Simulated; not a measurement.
Consider a (111) superlattice of 1 double layers of MgS and 11 of MgSe (both in the zinc blende type), in-plane lattice that of Ge; the cell holds Mg12S1Se11 (MgS and MgSe held in this type, which need not be the stable form).

Computed with PBE (plane waves to 420 eV, PAW). No spin–orbit coupling; PBE gaps are too small against experiment. Its k-point mesh 9×9×1, Fermi–Dirac width 0.01 eV.

Predict its period and gap.


* **period**: 42.47 Å
* **in-plane lattice vector**: 4.075 Å
* **strain of bulk MgS held on this lattice, in plane and along the normal**: +1.14 %, then -0.84 %
* **strain of bulk MgSe held on this lattice, in plane and along the normal**: -3.87 %, then +2.98 %
* **PBE gap of the superlattice over the mesh and listed points off it**: 2.49 eV
